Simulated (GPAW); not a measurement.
GPAW run on ZnO (P6_3mc, 4 atoms in the cell): self-consistent single point.

Computed with PBEsol, GPAW PAW datasets PBEsol (made by gpaw-setup) (plane waves; GPAW 25.7.0).

```yaml
crystal:
  lattice:
    - [3.23735, 0.00000, 0.00000]
    - [-1.61868, 2.80363, 0.00000]
    - [0.00000, 0.00000, 5.22206]
  atoms:
    - { symbol: Zn, position: [0.66667, 0.33333, 0.50059] }
    - { symbol: Zn, position: [0.33333, 0.66667, 0.00059] }
    - { symbol: O, position: [0.66667, 0.33333, 0.87972] }
    - { symbol: O, position: [0.33333, 0.66667, 0.37972] }
```

Reference input (self-consistent single point, DFT PBE, plane waves, GPAW PAW datasets PBE (gpaw-data 1.0.1)): mode = pw; ecut = 950 eV; xc = PBE; kpts = 8 8 5; mesh shift (steps) = 0 0 0; occupations.name = fermi-dirac; occupations.width = 0.02 eV; nbands = -4; convergence.density = 1e-05 e/electron; convergence.energy = 1e-05 eV/electron; convergence.bands = -2; symmetry.symmorphic = false. This run's input differs from it in these lines:

```diff
@@ -15,3 +15,3 @@
 calc = GPAW(mode={'name': 'pw', 'ecut': 950},
-            xc='PBE',
+            xc='PBEsol',
             kpts={'size': (8, 8, 5), 'gamma': True},
```

Its files differ too (potentials: GPAW PAW datasets PBEsol (made by gpaw-setup)).

Log, with long lists cut:

```
     iter     time        total  log10-change:
                         energy   eigst   dens
iter:   1 --:--:--   -22.526136   +1.04
iter:   2 --:--:--   -21.949497   +0.38  -1.00
iter:   3 --:--:--   -20.098213   -0.06  -1.06
iter:   4 --:--:--   -20.079742   -0.50  -1.39
iter:   5 --:--:--   -20.233725   -1.45  -1.49
   [... 5 lines left out ...]
iter:  11 --:--:--   -20.064411   -2.74  -2.76
iter:  12 --:--:--   -20.061908   -3.17  -3.04
iter:  13 --:--:--   -20.061549   -4.71  -3.57
iter:  14 --:--:--   -20.061535   -5.37  -4.04
iter:  15 --:--:--   -20.061539c  -5.58  -4.22
iter:  16 --:--:--   -20.061537c  -6.48  -4.09
iter:  17 --:--:--   -20.061542c  -5.59  -4.20
iter:  18 --:--:--   -20.061536c  -5.72  -4.24
iter:  19 --:--:--   -20.061536c  -7.29  -4.75
iter:  20 --:--:--   -20.061535c  -7.39  -4.87
iter:  21 --:--:--   -20.061536c  -7.43c -5.00
iter:  22 --:--:--   -20.061535c  -7.92c -4.94
iter:  23 --:--:--   -20.061535c  -7.10  -5.12c
iter:  24 --:--:--   -20.061535c  -7.53c -5.26c
Converged after 24 iterations.

Dipole moment: (-0.000000, 0.000000, 1.337451) |e|*Ang

Energy contributions relative to reference atoms: (reference = -101713.425093)

Kinetic:        +37.740714
Potential:      -33.382422
External:        +0.000000
XC:             -24.797350
Entropy (-ST):   -0.000000
Local:           +0.377523
SIC:             +0.000000
--------------------------
Free energy:    -20.061535
Extrapolated:   -20.061535

Showing only first 2 kpts
 Kpt  Band  Eigenvalues  Occupancy
  0    16      3.80838    2.00000
  0    17      3.80838    2.00000
  0    18      4.49679    0.00000
  0    19      8.94451    0.00000

  1    16      3.73324    2.00000
  1    17      3.73324    2.00000
  1    18      5.35555    0.00000
  1    19      8.60700    0.00000

Fermi level: 4.15720

Gap: 0.688 eV
Transition (v -> c):
   [... lines left out ...]
Energy (eV): -20.061535

Forces in eV/Ang:
  0 Zn    0.00000   -0.00000    0.00003
  1 Zn   -0.00000    0.00000    0.00003
  2 O    -0.00000    0.00000   -0.00003
  3 O     0.00000    0.00000   -0.00003

Stress tensor:
     0.005265     0.000000    -0.000000
     0.000000     0.005265     0.000000
    -0.000000     0.000000     0.004782
Stress (GPa, Voigt): [ 0.8435  0.8435  0.7661  0.     -0.      0.    ]
```

The run converged in 24 iterations. GPAW prints stress with tension positive. Against the reference run the largest force moves little (0.001 to 0.000 eV/Å) and the gap on the mesh goes from 0.792 to 0.688 eV.

At such cutoffs GPAW's stress carries a finite-basis (Pulay) error, which enters relaxed cells too; its log prints stress with tension positive.

The starting cell comes from a database of computed structures (which also holds hypothetical and non-ambient phases and stackings), without a prior relaxation at this level.

Cost on one core of a shared machine: roughly 60 s.
